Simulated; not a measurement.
**Ni_Si+V_C in 3C silicon carbide**

Computed with PBE, PAW (plane waves to 420 eV). A supercell of 64 sites (2×2×2 repeats of a cell of 8 atoms) was used; the energies come from a 2×2×2 shifted sampling of its zone. Sites at the start: the Si site; C 1.90 Å away. Energies of charged states are corrected for periodic images (point charge plus alignment at distant sites). Dielectric constants: PBE linear response of the host. Host gap at this level: 1.37 eV. Finite-size and sampling errors can reach tenths of an eV here. Levels are measured in PBE's own, too narrow, gap. Spin–orbit coupling is left out, and no Hubbard U is applied to the open shells. Each state is the lowest found from its start.

Formation energies E_f are given with the Fermi level at the valence-band maximum. Chemical conditions: C-rich (Δμ(C) = 0.00 eV, Δμ(Si) = -0.41 eV, Δμ(Ni) = -0.62 eV, bounded by SiNi2 (Pnma); only phases computed here count, gases as isolated molecules at 0 K); Si-rich (Δμ(C) = -0.41 eV, Δμ(Si) = 0.00 eV, Δμ(Ni) = -1.06 eV, bounded by fluorite-type NiSi2; only phases computed here count, gases as isolated molecules at 0 K). Reference phases: C: graphite, Ni: fcc Ni, ferromagnetic, Si: silicon.

The name describes the start; the neighbours show where the atoms ended.

Charges with a result: +2, +1, 0, −1. Others weren't obtained, and one of them could lie lower, also by skipping a charge.

```csv
charge,moment (μB),largest move off a lattice site (Å),neighbours of the last Ni atom of the defect at the end (Å),image correction with alignment (eV),"E_f, C-rich (eV)","E_f, Si-rich (eV)",above the lowest spin state (eV)
+2†,0.0,0.07,"C 1.91, C 1.91, C 1.91",0.48,–,–,0.00
+2†,not spin-polarised,0.07,"C 1.91, C 1.91, C 1.91",0.48,–,–,0.00
+1†,fractional,0.10,"C 1.95, C 1.95, C 1.96",0.07,–,–,0.00
0†,fractional,0.45,"C 2.08, C 2.08, C 2.08, Si 2.72, Si 2.72, Si 2.72",0.00,5.39,5.84,0.00
0†,not spin-polarised,0.45,"C 2.08, C 2.08, C 2.08, Si 2.71, Si 2.71, Si 2.71",0.00,5.40,5.84,0.01
−1†,quenched,0.71,"C 2.22, C 2.22, C 2.22, Si 2.47, Si 2.47, Si 2.47",0.29,–,–,0.00
```

† Not settled in this cell, so no level is given: charge +2: level within 0.1 eV of a band edge or past it; charge +1: fractional moment; charge 0: fractional moment, a level filled in part; charge −1: a level filled in part.

Starting moments that weren't kept: charge +2 began with 2 μB and ended with 0.0; charge 0 began with 2 μB and ended with 0.5; charge −1 began with 1 μB and ended with 0.0.

Flagged in the runs: a strain field that reaches the edge of the cell.

All states together cost around 100 core-minutes (rough).
